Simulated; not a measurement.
We consider AlB2-type AlB2, described by LDA (plane waves, PAW).

Numerical settings: plane-wave cutoff 520 eV, 24×24×18 k mesh (along the axes of the cell as run), Fermi–Dirac smearing 0.05 eV, scalar-relativistic PAW data made under PBE.

Computed at the level's own relaxed cell.

### Question
What does this level give for the lattice constant a, lattice parameter c and bulk modulus?

### Answer

* **lattice constant a**: 2.974 Å
* **lattice parameter c**: 3.231 Å
* **bulk modulus**: 192 GPa

The run finds no gap.

Measured, for comparison: lattice constant a 3.006 Å, lattice parameter c 3.255 Å, bulk modulus 170 ± 1 GPa (300 K, not corrected to a static lattice, Al-deficient sample, Al0.89B2; as tabulated in Loa et al. (2002), arXiv:cond-mat/0206051). Computed (rounded) less measured: lattice constant a -1.1 %, lattice parameter c -0.7 %, bulk modulus +13 %. A static lattice is as a rule a little smaller and stiffer than an uncorrected measurement, which can account for part of this.

Note: the bulk modulus comes from volumes at which shape and atoms were relaxed.
